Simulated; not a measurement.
Unnamed-code run on CoAl (P4mm, 2 atoms in the cell): self-consistent single point.

Method: PBEsol, PAW files made with PBE (plane waves; the unnamed code).

The change in words: lattice scaled by 0.98; kpoints.mp_grid.grid: 12 12 12 → 5 5 5; scf.occupations.width: 0.1 eV → 0.05 eV. Reference geometry:
```yaml
crystal:
  lattice:
    - [2.85142, 0.00000, 0.00000]
    - [0.00000, 2.85142, 0.00000]
    - [0.00000, 0.00000, 2.85142]
  atoms:
    - { symbol: Al, position: [0.50000, 0.50000, 0.51753] }
    - { symbol: Co, position: [0.00000, 0.00000, 0.00000] }
```

Reference input (self-consistent single point, DFT, PBEsol, plane waves, PAW files made with PBE): basis.ecutwfc = 420 eV; kpoints.mp_grid.grid = 12 12 12; hamiltonian.xc = pbesol; hamiltonian.pseudopotentials = {kind: paw} (the program's default PAW files); scf.occupations.method = gaussian; scf.occupations.width = 0.1 eV. This run's input differs from it in these lines:

Unnamed-code input:
```diff
@@ -3,5 +3,5 @@
   lattice:
-    - [2.85142000, 0.00000000, 0.00000000]
-    - [0.00000000, 2.85142000, 0.00000000]
-    - [0.00000000, 0.00000000, 2.85142000]
+    - [2.79439200, 0.00000000, 0.00000000]
+    - [0.00000000, 2.79439200, 0.00000000]
+    - [0.00000000, 0.00000000, 2.79439200]
   atoms:
@@ -13,3 +13,3 @@
   mp_grid:
-    grid: [12, 12, 12]
+    grid: [5, 5, 5]
 hamiltonian:
@@ -22,3 +22,3 @@
     method: gaussian
-    width: 0.1 eV
+    width: 0.05 eV
 output:
```

Log, with long lists cut:

```
SCF iter   1: F=—  HF=-5618.976981 eV  |F-HF|=—  |Δ(HF+E_count)|=         —  Δρ=6.20e-2  dr2=7.10e-1  ethr=3.10e-3  ⟨swp⟩=4.4  Hψ=1196  notcnv=0
all-band conjugate gradients solve this SCF's bands
preconditioner: auto → none
SCF iter   2: F=—  HF=-5618.823269 eV  |F-HF|=—  |Δ(HF+E_count)|=   1.54e-1  Δρ=3.69e-2  dr2=2.25e-1  ethr=3.10e-3  ⟨swp⟩=2.0  Hψ=455  notcnv=0
SCF iter   3: F=—  HF=-5618.775806 eV  |F-HF|=—  |Δ(HF+E_count)|=   4.75e-2  Δρ=5.70e-3  dr2=4.30e-3  ethr=1.13e-3  ⟨swp⟩=2.2  Hψ=424  notcnv=0
SCF iter   4: F=—  HF=-5618.774945 eV  |F-HF|=—  |Δ(HF+E_count)|=   8.60e-4  Δρ=4.86e-4  dr2=3.48e-5  ethr=2.15e-5  ⟨swp⟩=2.7  Hψ=487  notcnv=0
SCF iter   5: F=—  HF=-5618.774974 eV  |F-HF|=—  |Δ(HF+E_count)|=   2.83e-5  Δρ=5.08e-5  dr2=5.88e-7  ethr=1.74e-7  ⟨swp⟩=2.0  Hψ=287  notcnv=0
SCF iter   6: F=-5618.774973 eV  HF=-5618.774973 eV  |F-HF|=3.60e-8  |Δ(HF+E_count)|=   1.60e-7  Δρ=1.51e-5  dr2=3.47e-8  ethr=5.00e-10  ⟨swp⟩=5.2  Hψ=1156  notcnv=0
SCF 1 converged in 6 iterations: F = -5618.774973 eV  dr2 = 3.47e-8
Free energy (F): -5618.774973 eV
Internal energy: -5618.774910 eV  (E = F + TS)
E sigma→0 (E₀):  -5618.774942 eV
Entropy (-TS):   -0.000063 eV (-0.032 meV/atom)
Fermi energy:    15.334179 eV
--- Forces (eV/Å), atoms counted from 1 ---
  atom   1  Al     0.00000000     0.00000000    -0.42256845
  atom   2  Co    -0.00000000     0.00000000     0.42251644
--- Stress (GPa, compression-positive) ---
        5.874719       0.000000       0.000000
        0.000000       5.874719       0.000000
        0.000000       0.000000       5.723659
  P = ⅓ Tr σ = 5.8244 GPa (58.244 kbar)
  The stress holds the Pulay correction. Without it, at fixed plane waves, as pw.x and ABINIT print it: P = 5.7486 GPa
```

The run converged in 6 iterations. Against the reference run the free energy goes down by 7.7 meV/atom, the pressure goes from -5.35 to 5.82 GPa and the largest force goes from 0.351 to 0.423 eV/Å. These changes mix the compression with the coarser k-mesh and narrower smearing. CoAl is a metal, and a 5 5 5 mesh is too coarse for it at a width of 0.05 eV, so the small drop in free energy can't be read as the effect of compression.

The starting cell has typed, rounded lattice constants, without a prior relaxation at this level. Its lattice was rescaled by up to half a per cent. One atom was moved a little off its site on purpose. For this run, on top of that: lattice scaled by 0.98. Spin polarisation is off. With a pressure of about 6 GPa the cell is away from its equilibrium volume at this level. The unnamed code's pressure includes its estimate of the finite-basis (Pulay) stress.
